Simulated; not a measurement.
## Ba(Zr,Sn)S3: Ba$_{8}$SnZr$_{7}$S$_{24}$

A 40-atom cell of Ba(Zr,Sn)S3 started in the GdFeO3-type perovskite structure, site fractions Zr 0.875, Sn 0.125, short-range order -0.14 among the nearest mixed sites of the first mixed sublattice (0 is random, a negative value favours unlike neighbours), space group P-1 at the end.

Levels used, each named beside its values: PBE (plane waves to 420 eV, PAW); PBE with spin-orbit coupling (plane waves to 420 eV, PAW). Geometries and values that name no level are of the first. Values not marked SOC have no spin–orbit coupling. Its k-point mesh 2×2×2, Fermi–Dirac width 0.01 eV.

- volume per atom: 25.33 Å³
- Ba–S bonds (within 1.22 times the sum of covalent radii): 3.329 Å on average, from 3.131 to 3.903 (68)
- Ba–Zr bonds (within 1.22 times the sum of covalent radii): 4.358 Å on average, from 4.040 to 4.742 (56)
- S–Zr bonds (within 1.22 times the sum of covalent radii): 2.561 Å on average, from 2.547 to 2.584 (42)
- S–Sn bonds (within 1.22 times the sum of covalent radii): 2.595 Å on average, from 2.587 to 2.608 (6)
- check of the structure type: not passed: over a tenth of the atoms count other neighbours than the ideal type within 1.2 times their shortest bond (scaled by covalent radii), so no mixing enthalpy is given
- PBE gap over the mesh and listed points off it: 0.86 eV
- PBE+SOC gap over the mesh and listed points off it: 0.82 eV

```
CELL_PARAMETERS angstrom
     -7.17309    -0.01665    -7.03977
      7.16666     0.01649    -7.03320
     -0.02338   -10.04066    -0.00013
ATOMIC_POSITIONS crystal
  Ba 0.46913 0.52243 0.74612
  Ba 0.96685 0.02072 0.75159
  Ba 0.53315 0.47928 0.24841
  Ba 0.03087 0.97757 0.25388
  Ba 0.02400 0.46770 0.25347
  Ba 0.51598 0.96378 0.24935
  Ba 0.98402 0.53622 0.75065
  Ba 0.47600 0.03230 0.74653
  Zr 0.25000 0.25000 0.00000
  Zr 0.75000 0.75000 0.00000
  Zr 0.25000 0.75000 0.00000
  Sn 0.75000 0.25000 0.00000
  Zr 0.25000 0.75000 0.50000
  Zr 0.75000 0.25000 0.50000
  Zr 0.25000 0.25000 0.50000
  Zr 0.75000 0.75000 0.50000
  S  0.72197 0.71439 0.75021
  S  0.21954 0.21507 0.74990
  S  0.28046 0.28493 0.25010
  S  0.77803 0.78561 0.24979
  S  0.21582 0.72143 0.25020
  S  0.70570 0.21464 0.25147
  S  0.79430 0.28536 0.74853
  S  0.28418 0.77857 0.74980
  S  0.00108 0.20444 0.04115
  S  0.49990 0.70985 0.03277
  S  0.00010 0.79015 0.96723
  S  0.49892 0.29556 0.95885
  S  0.21120 0.49979 0.96675
  S  0.70299 0.99859 0.95883
  S  0.79701 0.50141 0.04117
  S  0.28880 0.00021 0.03325
  S  0.78954 0.50015 0.46614
  S  0.28882 0.99977 0.46659
  S  0.21118 0.50023 0.53341
  S  0.71046 0.99985 0.53386
  S  0.00008 0.79019 0.53397
  S  0.49991 0.28891 0.53403
  S  0.00009 0.21109 0.46597
  S  0.49992 0.70981 0.46603
```
